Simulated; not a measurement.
Response to strain in Cu3SbS4

Start from Cu$_{3}$SbS$_{4}$ (space group I-42m, No. 121).

```
Cu3SbS4
1.0
   -2.66991     2.66991     5.31753
    2.66991    -2.66991     5.31753
    2.66991     2.66991    -5.31753
S Sb Cu
4 1 3
Direct
  0.59913   0.59913   0.46589
  0.40087   0.86676   0.00000
  0.13324   0.13324   0.53411
  0.86676   0.40087   0.00000
  0.00000   0.00000   0.00000
  0.25000   0.75000   0.50000
  0.75000   0.25000   0.50000
  0.50000   0.50000   0.00000
```

Cartesian axes are those of the cell as printed.

Strains are applied to the cell and any free atomic positions relax.

Level of theory: PBEsol, PAW, 420 eV (scalar-relativistic without spin-orbit coupling).

Notes on the quantities. energy relative to the base: free energy F; pressure: mean of the normal stresses, compression positive.

```
change                          energy relative to the base  volume per atom    pressure
------------------------------  ---------------------------  ---------------  ----------
base                                             0 meV/atom         18.95 Å³     0.0 GPa
uniaxial strain ε_zz = −3.00 %                +5.7 meV/atom         18.38 Å³  (withheld)
uniaxial strain ε_zz = −2.25 %                   (withheld)         18.53 Å³     1.9 GPa
uniaxial strain ε_zz = −1.50 %                   (withheld)         18.67 Å³     1.3 GPa
uniaxial strain ε_zz = −0.75 %                   (withheld)         18.81 Å³     0.6 GPa
```

Task: What belongs in the blanks?

Result: 
- uniaxial strain ε_zz = −3.00 %, pressure: 2.6 GPa
- uniaxial strain ε_zz = −2.25 %, energy relative to the base: +3.2 meV/atom
- uniaxial strain ε_zz = −1.50 %, energy relative to the base: +1.4 meV/atom
- uniaxial strain ε_zz = −0.75 %, energy relative to the base: +0.3 meV/atom

PBEsol gives the base no gap (12×12×12 k-mesh), though real Cu3SbS4 (famatinite) is a semiconductor. Whether these cells are dynamically stable was not tested. The final runs are not spin-polarised.
